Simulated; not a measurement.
Base system: BaTiO$_{3}$ (space group P4mm, No. 99; a = 3.9728 Å, c = 4.1123 Å). Axes: x, y, z lie along a, b, c of the conventional cell.

Computed with r2SCAN (PAW, scalar-relativistic without spin-orbit coupling), earlier PAW set.

Strains are applied to the cell and any free atomic positions relax; under biaxial strain the out-of-plane vector relaxes too; under stress the whole cell relaxes.

One change was made to it. Results:

```csv
quantity,base,after
smallest direct gap,2.70 eV,2.30 eV
width of the top valence band,1.30 eV,0.96 eV
band gap,2.23 eV,2.05 eV
```

**Question.** What was done to the base?
(A) isotropic strain +3.88 %
(B) biaxial strain +4.12 %, plane normal [001], relaxed out of plane
(C) biaxial strain −4.36 %, plane normal [001], relaxed out of plane
(D) uniaxial stress, 1 GPa compression along z

**Answer.** B, biaxial strain +4.12 %, plane normal [001], relaxed out of plane. For comparison, the smallest direct gap in the other runs: uniaxial stress, 1 GPa compression along z gives 2.64 eV; biaxial strain −4.36 %, plane normal [001], relaxed out of plane gives 3.20 eV; isotropic strain +3.88 % gives 2.61 eV.

All runs started from and kept the P4mm symmetry, with the polarisation along z. Under strong in-plane tension BaTiO$_{3}$ tends to turn its polarisation into the plane, which these relaxations did not allow, so the strained values belong to the symmetry-held phase. The final runs are not spin-polarised.
